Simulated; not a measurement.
Input for (CsPbCl3)4/(CsGeBr3)4 cubic perovskite (001) superlattice on CsPbCl3 (CsPbCl3 and CsGeBr3 held in this type, which need not be the stable form; untilted, as the cell's symmetry holds it, where a distortion can lie lower):

Input:
```yaml
crystal:
  lattice:
    - [5.733204422, 0.0, 0.0]
    - [0.0, 5.733204422, 0.0]
    - [0.0, 0.0, 45.864677511]
  atoms:
    - { symbol: Cs, position: [0.0, 0.0, 0.003347131] }
    - { symbol: Cl, position: [0.5, 0.5, -0.002231567] }
    - { symbol: Pb, position: [0.5, 0.5, 0.065145641] }
    - { symbol: Cl, position: [0.5, 0.0, 0.060702229] }
    - { symbol: Cl, position: [0.0, 0.5, 0.060702229] }
    - { symbol: Cs, position: [0.0, 0.0, 0.132171704] }
    - { symbol: Cl, position: [0.5, 0.5, 0.124894135] }
    - { symbol: Pb, position: [0.5, 0.5, 0.190360583] }
    - { symbol: Cl, position: [0.5, 0.0, 0.185239034] }
    - { symbol: Cl, position: [0.0, 0.5, 0.185239034] }
    - { symbol: Cs, position: [0.0, 0.0, 0.259604947] }
    - { symbol: Cl, position: [0.5, 0.5, 0.251035203] }
    - { symbol: Pb, position: [0.5, 0.5, 0.316322891] }
    - { symbol: Cl, position: [0.5, 0.0, 0.311471521] }
    - { symbol: Cl, position: [0.0, 0.5, 0.311471521] }
    - { symbol: Cs, position: [0.0, 0.0, 0.385895564] }
    - { symbol: Cl, position: [0.5, 0.5, 0.377194381] }
    - { symbol: Pb, position: [0.5, 0.5, 0.442356814] }
    - { symbol: Cl, position: [0.5, 0.0, 0.437408305] }
    - { symbol: Cl, position: [0.0, 0.5, 0.437408305] }
    - { symbol: Cs, position: [0.0, 0.0, 0.512868331] }
    - { symbol: Br, position: [0.5, 0.5, 0.50644798] }
    - { symbol: Ge, position: [0.5, 0.5, 0.573103005] }
    - { symbol: Br, position: [0.5, 0.0, 0.570548965] }
    - { symbol: Br, position: [0.0, 0.5, 0.570548965] }
    - { symbol: Cs, position: [0.0, 0.0, 0.632641843] }
    - { symbol: Br, position: [0.5, 0.5, 0.629476508] }
    - { symbol: Ge, position: [0.5, 0.5, 0.697498974] }
    - { symbol: Br, position: [0.5, 0.0, 0.694423995] }
    - { symbol: Br, position: [0.0, 0.5, 0.694423995] }
    - { symbol: Cs, position: [0.0, 0.0, 0.755122812] }
    - { symbol: Br, position: [0.5, 0.5, 0.753383235] }
    - { symbol: Ge, position: [0.5, 0.5, 0.82156838] }
    - { symbol: Br, position: [0.5, 0.0, 0.818358871] }
    - { symbol: Br, position: [0.0, 0.5, 0.818358871] }
    - { symbol: Cs, position: [0.0, 0.0, 0.878858101] }
    - { symbol: Br, position: [0.5, 0.5, 0.877214487] }
    - { symbol: Ge, position: [0.5, 0.5, 0.945617044] }
    - { symbol: Br, position: [0.5, 0.0, 0.942926767] }
    - { symbol: Br, position: [0.0, 0.5, 0.942926767] }
basis:
  ecutwfc: 420
  ecutrho_ratio: 4
  xc_grid: 2
kpoints:
  mp_grid: { grid: [4, 4, 1] }
hamiltonian:
  xc: pbe
  dispersion: none
  pseudopotentials: { kind: paw }
scf:
  n_extra_bands: 24
  occupations: { method: fermi_dirac, width: 0.01 }
output:
  forces: true
  stress: true
  eigenstates:
    kpoints:
      - [0, 0, 0]
      - [0, 0, 0.5]
      - [0.5, 0.5, 0]
      - [0.5, 0, 0]
      - [0, 0.5, 0]
    e_range: [-4.0, 6.0]
    localisation: true
relax:
  f_tol: 0.02
  max_steps: 60
  cell: { fix: [a, b, angles], stress_tol: 0.08 }
```

These are PBE (plane waves to 420 eV, PAW) values and carry that method's errors. No spin–orbit coupling. Its k-point mesh 4×4×1, Fermi–Dirac width 0.01 eV.

Problem. Write the closing report of this run, without the band table and long remarks, to eight decimals at most.

Solution. 
```
SCF converged after 4 iterations
Free energy (F): -156576.817054 eV
Harris-Foulkes:  -156576.817054 eV  (|F-HF|=5.53e-10)
Internal energy: -156576.817054 eV  (E = F + TS)
E sigma→0 (E₀):  -156576.817054 eV
Fermi energy:    3.908768 eV
--- Per-component energies (eV) ---
  E_band       = -2388.716274
  E_kinetic    = 6235.904718
  E_local      = -27694.689703  (includes V_loc(G=0)·N_el)
  E_nonlocal   = 4473.637301
  E_hartree    = 10938.971184
  E_xc         = -7036.141864
  E_vxc        = -4498.796134  (∫ρ·V_xc dr)
  E_paw        = -125065.037511  (= ΣΔE_a)
  E_vpaw       = -2782.716849  (= ΣTr[D̂ρ^β])
  E_aug_tail   = 0.002375  (compensation charges beyond the density's cutoff)
  E_ewald      = -18429.463554
  E_smearing   = 0.000000  (= −TS)
  E_closure    = 0.000000  (closes the sum)
  Σ components = -156576.817054   (vs F -156576.817054, Δ=0.00e0)
--- Forces (eV/Å), atoms counted from 1 ---
  atom   1  Cs    0.00000000     0.00000000     0.00150275
  atom   2  Cl     0.00000000    0.00000000    -0.00733277
  atom   3  Pb    0.00000000     0.00000000     0.00260371
  atom   4  Cl    0.00000000     0.00000000    -0.00170214
  atom   5  Cl     0.00000000    0.00000000    -0.00170214
  atom   6  Cs    0.00000000     0.00000000     0.00148873
  atom   7  Cl    0.00000000     0.00000000     0.00186199
  atom   8  Pb     0.00000000    0.00000000    -0.00168504
  atom   9  Cl    0.00000000     0.00000000    -0.00009034
  atom  10  Cl     0.00000000    0.00000000    -0.00009034
  atom  11  Cs    0.00000000     0.00000000     0.00181388
  atom  12  Cl     0.00000000    0.00000000    -0.00004772
  atom  13  Pb     0.00000000    0.00000000    -0.00102135
  atom  14  Cl    0.00000000     0.00000000    -0.00047745
  atom  15  Cl     0.00000000    0.00000000    -0.00047745
  atom  16  Cs    0.00000000     0.00000000     0.00276466
  atom  17  Cl     0.00000000    0.00000000    -0.00077303
  atom  18  Pb    0.00000000     0.00000000     0.00052811
  atom  19  Cl    0.00000000     0.00000000    -0.00100677
  atom  20  Cl     0.00000000    0.00000000    -0.00100677
  atom  21  Cs    0.00000000     0.00000000     0.00182062
  atom  22  Br    0.00000000     0.00000000     0.00153666
  atom  23  Ge     0.00000000    0.00000000    -0.00404591
  atom  24  Br    0.00000000     0.00000000    -0.00088480
  atom  25  Br     0.00000000    0.00000000    -0.00088480
  atom  26  Cs    0.00000000     0.00000000     0.00284129
  atom  27  Br    0.00000000     0.00000000     0.00224480
  atom  28  Ge    0.00000000     0.00000000     0.00185020
  atom  29  Br    0.00000000     0.00000000    -0.00068543
  atom  30  Br     0.00000000    0.00000000    -0.00068543
  atom  31  Cs    0.00000000     0.00000000     0.00132347
  atom  32  Br     0.00000000    0.00000000    -0.00096881
  atom  33  Ge    0.00000000     0.00000000     0.00079232
  atom  34  Br    0.00000000     0.00000000    -0.00066163
  atom  35  Br     0.00000000    0.00000000    -0.00066163
  atom  36  Cs    0.00000000     0.00000000     0.00158433
  atom  37  Br     0.00000000    0.00000000    -0.00060384
  atom  38  Ge    0.00000000     0.00000000     0.00126897
  atom  39  Br     0.00000000    0.00000000    -0.00015978
  atom  40  Br    0.00000000     0.00000000    -0.00015978
  max |Σ_I F_I| component: 1.13e-5 eV/Å
--- Stress (GPa, compression-positive) ---
       -0.370138      0.000000       0.000000
       0.000000      -0.370138      0.000000
        0.000000      0.000000      -0.000724
  P = ⅓ Tr σ = -0.2470 GPa (-2.470 kbar)
--- Relaxed structure (2 steps of the walk, 2 accepted, 1 SCFs on fresh bases) ---
  F+E_penalty+E_count = -156576.81705433 eV   max|allowed force component| = 7.333e-3 eV/Å   (the final SCF, on the basis selected at the relaxed cell)
  cell:  # Å, volume = 1507.3425 Å³
    - [5.73320442, 0.0, 0.0]
    - [0.0, 5.73320442, 0.0]
    - [0.0, 0.0, 45.85820857]
  atoms:
    - { symbol: Cs, position: [0.0, 0.0, 0.00331405] }
    - { symbol: Cl, position: [0.50000000, 0.50000000, -0.00217941] }
    - { symbol: Pb, position: [0.50000000, 0.50000000, 0.06503612] }
    - { symbol: Cl, position: [0.50000000, 0.0, 0.06063801] }
    - { symbol: Cl, position: [0.0, 0.50000000, 0.06063801] }
    - { symbol: Cs, position: [0.0, 0.0, 0.13214201] }
    - { symbol: Cl, position: [0.50000000, 0.50000000, 0.12478446] }
    - { symbol: Pb, position: [0.50000000, 0.50000000, 0.19028405] }
    - { symbol: Cl, position: [0.50000000, 0.0, 0.18521412] }
    - { symbol: Cl, position: [0.0, 0.50000000, 0.18521412] }
    - { symbol: Cs, position: [0.0, 0.0, 0.25961209] }
    - { symbol: Cl, position: [0.50000000, 0.50000000, 0.25098540] }
    - { symbol: Pb, position: [0.50000000, 0.50000000, 0.31628982] }
    - { symbol: Cl, position: [0.50000000, 0.0, 0.31147037] }
    - { symbol: Cl, position: [0.0, 0.50000000, 0.31147037] }
    - { symbol: Cs, position: [0.0, 0.0, 0.38594019] }
    - { symbol: Cl, position: [0.50000000, 0.50000000, 0.37716071] }
    - { symbol: Pb, position: [0.50000000, 0.50000000, 0.44236933] }
    - { symbol: Cl, position: [0.50000000, 0.0, 0.43742104] }
    - { symbol: Cl, position: [0.0, 0.50000000, 0.43742104] }
    - { symbol: Cs, position: [0.0, 0.0, 0.51289677] }
    - { symbol: Br, position: [0.50000000, 0.50000000, 0.50649050] }
    - { symbol: Ge, position: [0.50000000, 0.50000000, 0.57315182] }
    - { symbol: Br, position: [0.50000000, 0.0, 0.57056592] }
    - { symbol: Br, position: [0.0, 0.50000000, 0.57056592] }
    - { symbol: Cs, position: [0.0, 0.0, 0.63267230] }
    - { symbol: Br, position: [0.50000000, 0.50000000, 0.62958524] }
    - { symbol: Ge, position: [0.50000000, 0.50000000, 0.69751715] }
    - { symbol: Br, position: [0.50000000, 0.0, 0.69443183] }
    - { symbol: Br, position: [0.0, 0.50000000, 0.69443183] }
    - { symbol: Cs, position: [0.0, 0.0, 0.75516716] }
    - { symbol: Br, position: [0.50000000, 0.50000000, 0.75333043] }
    - { symbol: Ge, position: [0.50000000, 0.50000000, 0.82158848] }
    - { symbol: Br, position: [0.50000000, 0.0, 0.81838407] }
    - { symbol: Br, position: [0.0, 0.50000000, 0.81838407] }
    - { symbol: Cs, position: [0.0, 0.0, 0.87889294] }
    - { symbol: Br, position: [0.50000000, 0.50000000, 0.87724310] }
    - { symbol: Ge, position: [0.50000000, 0.50000000, 0.94566618] }
    - { symbol: Br, position: [0.50000000, 0.0, 0.94293294] }
    - { symbol: Br, position: [0.0, 0.50000000, 0.94293294] }
```

Cost: around 13 core-minutes (rough).
